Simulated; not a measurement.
A run: C with a change (biaxial strain +3.98 %, plane normal [001], cell height free to relax); DFT with r2SCAN+rVV10, PAW potentials and a 500 eV plane-wave cutoff, no SOC.

Input:

Input:
```yaml
crystal:
  lattice:
    - [2.5530744992, 0, 0]
    - [1.2765372496, 2.211027374, 0]
    - [0, 0, 19.5986353909]
  atoms:
    - { symbol: C, position: [0.6666666667, 0.6666666667, 0] }
    - { symbol: C, position: [0.3333333333, 0.3333333333, 0] }
basis: { ecutwfc: 500, ecutrho_ratio: 4, xc_grid: 4, fft_grid_basis: typed }
kpoints: { mp_grid: { grid: [15, 15, 2] } }
hamiltonian:
  xc: r2scan
  dispersion: rvv10
  pseudopotentials: { kind: paw }
scf: { occupations: { method: fermi_dirac, width: 0.05 } }
relax: { f_tol: 0.005, max_steps: 50, cell: { stress_tol: 0.01, fix: [a, b, gamma] } }
output: { forces: true, stress: true }
checkpoint: { write: state.ck, write_every: 1000 }
```

Output (explanatory and most iteration lines left out):

```
Relaxation: its limit of steps is 50 (relax.max_steps)
Pseudopotential: C, paw, valence charge 4
Crystal: 2 atoms, lattice volume = 110.633 Å³
Basis set: ecut = 500 eV, 2819 PW (Γ), exchange–correlation on 80×80×576 points (64 copies of the dense FFT grid, shifted against one another)
Bands: 8, of which v1, the nominal top of the filled ones, is band 4 counted from 1 (3 counted from 0)
Symmetry: 24 space group operations
Space group: P6/mmm (ITA 191), of the structure as read, at distance tolerance 4.8e-5 Å
k-points: 54 of 450
Functional: x = r2scan, c = r2scan + rvv10(b = 11.95, C = 0.0093); τ floored in thin density (d = 2e-4 eV/Å³)
SCF iter   1: F=—  HF=-502.636849 eV  |F-HF|=—  |Δ(HF+E_count)|=         —  Δρ=3.85e-3  dr2=5.12e-3  dr2_τ=2.98e-1  ethr=1.77e-3  ⟨swp⟩=6.0  Hψ=3354  notcnv=0
SCF iter   2: F=—  HF=-502.672377 eV  |F-HF|=—  |Δ(HF+E_count)|=   3.55e-2  Δρ=5.01e-4  dr2=1.19e-4  dr2_τ=4.70e-6  ethr=6.40e-5  ⟨swp⟩=3.1  Hψ=1408  notcnv=0
SCF 1 converged in 6 iterations: F = -502.672497 eV  dr2 = 2.50e-11
relax step   1: F+E_penalty+E_count = -502.67249717 eV  Δ(F+E_penalty+E_count) = +0.000e0 eV  max|allowed force component| = 6.291e-16 eV/Å  Δτ_max = 0.0000 Å  P = -4.838 GPa  Ω = 110.633 Å³  fix = [a, b, gamma]  reactions: a -7.257, b -7.257 GPa  (6 SCF iters, dr2 threshold 1.00e-7 eV, accepted)
Crystal: 2 atoms, lattice volume = 110.633 Å³
SCF iter   1: F=—  HF=-502.672498 eV  |F-HF|=—  |Δ(HF+E_count)|=         —  Δρ=3.08e-7  dr2=5.65e-11  dr2_τ=4.10e-12  ethr=2.02e-7  ⟨swp⟩=3.1  Hψ=4783  notcnv=0
SCF iter   2: F=—  HF=-502.672497 eV  |F-HF|=—  |Δ(HF+E_count)|=   3.75e-7  Δρ=2.23e-7  dr2=2.50e-11  dr2_τ=3.86e-12  ethr=7.06e-13 (applied; sched 1.00e-12)  ⟨swp⟩=4.3  Hψ=1025  notcnv=0
SCF 2 converged in 5 iterations: F = -502.672497 eV  dr2 = 2.49e-16
SCF converged after 5 iterations
Free energy (F): -502.672497 eV
Internal energy: -502.671265 eV  (E = F + TS)
E sigma→0 (E₀):  -502.671881 eV
Entropy (-TS):   -0.001232 eV (-0.616 meV/atom)
Fermi energy:    -2.737154 eV
--- Forces (eV/Å), atoms counted from 1 ---
  atom   1  C      0.00000000     0.00000000     0.00000000
  atom   2  C     -0.00000000    -0.00000000     0.00000000
--- Stress (GPa, compression-positive) ---
       -7.256689       0.000000       0.000000
        0.000000      -7.256689       0.000000
        0.000000       0.000000      -0.000810
  P = ⅓ Tr σ = -4.8381 GPa (-48.381 kbar)
--- Relaxed structure (1 steps of the walk, 1 accepted, 1 SCFs on fresh bases) ---
  cell:  # Å, volume = 110.6327 Å³
    - [2.5530744991645316, 0.0, 0.0]
    - [1.2765372495822658, 2.2110273740307167, 0.0]
    - [0.0, 0.0, 19.5986353909]
  atoms:
    - { symbol: C, position: [0.6666666666666666, 0.6666666666666665, 0.0] }
    - { symbol: C, position: [0.3333333333333333, 0.33333333333333326, 0.0] }
```

The mesh was chosen for an insulator and is coarse for the gapless case. Stability against distortions was not tested. The cell was made from C (space group P6/mmm, No. 191; a cell from a computed database, its experimental status unchecked; a single flat graphene sheet per cell, with vacuum along the Cartesian z axis) by this change: biaxial strain +3.98 %, plane normal [001], cell height free to relax. The height stayed at its starting 19.6 Å, since the stress along z was already below the tolerance: it is a width of vacuum, not a response of graphene to strain. The stresses and the pressure are averages over the whole cell, vacuum included. This is not the structure that C has at room temperature and ambient pressure.
